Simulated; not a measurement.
**H on the 1x1 (110) surface of bcc Ta, one in a 1x1 cell, started at the site 'bridge Ta-Ta (span 2.9 Å)'**

Computed with PBE (plane waves to 420 eV, PAW).

Set-up: 5 atoms, 6.8 Å thick at the start under the adsorbate (thin: gaps and levels are the slab's own); mesh 10x10x1; 0.1 eV smearing; dipole correction on; 2 atoms held, the rest relaxed; start symmetry kept, larger cells not searched; no spin, no spin-orbit, no U, no dispersion correction. At the end it is bonded to 2 Ta. In PBE this state lies 0.31 eV over the lowest of the starts that converged ('hollow Ta-Ta-Ta').

```yaml
adsorption energy against ½ H2(g): -0.65 eV
work_function_of_the_top_face: 4.91 eV
change_of_the_work_function: 0.14 eV
change_of_the_step_from_the_bottom_to_the_top_vacuum_level_against_the_clean_slab: 0.19 eV
energy_released_by_relaxation: 0.100 eV
height of the binding atom over the mean of the host atoms within 0.3 Å of the top one: 1.291 Å
distances from the binding atom to the closest host atoms of the cell (each counted once, at its nearest periodic image, so not a full list of neighbours): Ta at 1.93 Å, Ta at 3.87 Å, Ta at 6.11 Å
largest_move_of_a_host_atom: 0.06 Å
cost: roughly 2.2 core-minutes
```

A negative adsorption energy means that the adsorbate is more stable on the surface than in its reference.
